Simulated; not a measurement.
## Response to strain in Si3N4

Start from Si$_{3}$N$_{4}$ (space group P6_3/m, No. 176).

```
Si3N4
1.0
    7.66352     0.00000     0.00000
   -3.83176     6.63680     0.00000
    0.00000     0.00000     2.92654
Si N
6 8
Direct
  0.23108   0.82498   0.75000
  0.76892   0.17502   0.25000
  0.40610   0.23108   0.25000
  0.59390   0.76892   0.75000
  0.17502   0.40610   0.75000
  0.82498   0.59390   0.25000
  0.33333   0.66667   0.75000
  0.66667   0.33333   0.25000
  0.96915   0.67000   0.75000
  0.03085   0.33000   0.25000
  0.29915   0.96915   0.25000
  0.70085   0.03085   0.75000
  0.33000   0.29915   0.75000
  0.67000   0.70085   0.25000
```

Cartesian axes are those of the cell as printed.

Strains are applied to the cell and any free atomic positions relax; under biaxial strain the out-of-plane vector relaxes too; under stress the whole cell relaxes.

Levels (PAW): PBE (420 eV, no spin-orbit coupling); PBEsol (420 eV, no SOC).

The base cell above is that of PBE; each level relaxes its own structures.

| case | shift of the gap caused by the change, PBE | shift of the gap caused by the change, PBEsol |
|---|---|---|
| biaxial strain +0.77 %, plane normal [001], relaxed out of plane | +0.12 eV | +0.13 eV |
| biaxial strain +1.59 %, plane normal [001], relaxed out of plane | +0.04 eV | [?] |
| uniaxial strain ε_yy = +2.43 % | +0.09 eV | +0.09 eV |
| uniaxial stress, 8 GPa tension along z | -0.37 eV | [?] |

**Question.** What belongs in the blanks?

**Answer.** 
- biaxial strain +1.59 %, plane normal [001], relaxed out of plane, shift of the gap caused by the change, PBEsol: +0.05 eV
- uniaxial stress, 8 GPa tension along z, shift of the gap caused by the change, PBEsol: -0.37 eV

The two levels differ by at most about 0.02 eV. They put the cases in the same order.

Stability under load was not tested beyond the relaxation.
